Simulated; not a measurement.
## Effective masses and thermopower of InP under load (space group P6_3mc)

Input:

```yaml
crystal:
  lattice:
    - [4.16602, 0.00000, 0.00000]
    - [-2.08301, 3.60788, 0.00000]
    - [0.00000, 0.00000, 6.69001]
  atoms:
    - { symbol: In, position: [0.33333, 0.66667, 0.99823] }
    - { symbol: In, position: [0.66667, 0.33333, 0.49823] }
    - { symbol: P, position: [0.33333, 0.66667, 0.37677] }
    - { symbol: P, position: [0.66667, 0.33333, 0.87677] }
```

These are r2SCAN with spin-orbit coupling, rigid bands (plane waves, PAW) values and carry that method's errors. Condition of this run: uniaxial stress along c of 2 GPa (compression positive) (the target of the relaxation). How the cell was made: cell and atoms relaxed with PBEsol, then loaded as said.

| Property | Result |
|---|---|
| band gap | 1.27 eV |
| electron conductivity mass (300 K, dilute) | 0.106 (x), 0.106 (y), 0.101 (z) mₑ |
| hole conductivity mass (300 K, dilute) | 0.87 (x), 0.87 (y), 0.54 (z) mₑ |
| effective density of states N_c (300 K) | 8.5e17 cm⁻³ |
| effective density of states N_v (300 K) | 1.6e19 cm⁻³ |
| density-of-states mass, electrons | 0.104 mₑ |
| density-of-states mass, holes | 0.75 mₑ |
| Seebeck coefficient, n-type 1e19 cm⁻³, 300 K | -118 μV/K |
| Seebeck coefficient, p-type 1e19 cm⁻³, 300 K | 296 μV/K |
| best p-type power factor at 300 K for τ = 10 fs (best axis; densities from 1e16 to 1e21 cm⁻³ tried, whether or not they can be reached) | 8.4 μW/(cm·K²) at 3e20 cm⁻³ |

Rigid bands; masses and Seebeck coefficients take one relaxation time τ for all states and one kind of carrier; polarons and phonon drag are left out. Geometry: cell and atoms relaxed with PBEsol.
